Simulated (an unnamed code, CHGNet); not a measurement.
For AlB2-type AlB2, the machine-learned potential CHGNet-r²SCAN (trained on r²SCAN data) gives:

```
Item                              Value
------------------------------  -------
equilibrium lattice constant a  3.001 Å
c axis length                   3.331 Å
```

**Question.** What does r²SCANh in the unnamed code (PAW) give for the same quantities?

**Answer.** 
- lattice constant a: 2.989 Å (falls by 0.4 %)
- lattice parameter c: 3.269 Å (shrinks by 1.9 %)

For comparison: lattice constant a 3.006 Å (measured, 300 K, not corrected to a static lattice, Al-deficient sample, Al0.89B2; as tabulated in Loa et al. (2002), arXiv:cond-mat/0206051); lattice parameter c 3.255 Å (measured, 300 K, not corrected to a static lattice, Al-deficient sample, Al0.89B2; as tabulated in Loa et al. (2002), arXiv:cond-mat/0206051).

Changes are worked out from the printed values.

Unless a cell is named, each level is at its own relaxed cell (CHGNet-r²SCAN 8.66, r²SCANh 8.43 Å³/atom).

The unnamed code's density-functional and Hartree–Fock values are scalar-relativistic unless marked +SOC, with PAW data made under PBE.

The unnamed code is an electronic-structure program.
